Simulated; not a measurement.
Adsorption energy and surface dipole of H on the 1x1 (100) surface of rock-salt NbC (cut with top plane C + Nb), one in a 2x2 cell, started at the site 'top C', worked from the runs' numbers; total energies count from the potentials' own zero.

The numbers are results of RPBE, at the PBE geometry (plane waves to 420 eV, PAW), not measurements.

Slab: 33 atoms, 6.8 Å thick at the start under the adsorbate (thin: gaps and levels are the slab's own); k 5x5x1, smearing 0.1 eV, dipole-corrected; single point; on the structure that PBE left under its start's symmetry; no spin, no spin-orbit, no U, no dispersion correction. At the end it is bonded to C. In PBE it is, or lies within 0.03 eV of, the lowest of the starts that converged; the order may differ at this level.

```json
[
 {"quantity": "slab with the adsorbate", "value": "-77008.693 eV"},
 {"quantity": "clean slab, same cell and mesh", "value": "-76993.035 eV"},
 {"quantity": "reference, ½ H2(g)", "value": "-16.036 eV"},
 {"quantity": "area of the cell", "value": "40.23 Å²"},
 {"quantity": "change of the step from the bottom to the top vacuum level", "value": "-0.083 eV"}
]
```

### Question
What is the adsorption energy against this reference?

### Answer
E(slab + adsorbate) − E(slab) − E(reference) = 0.38 eV, so in this state the adsorbate is less stable than in the reference, at a coverage of 2.49 a nm².
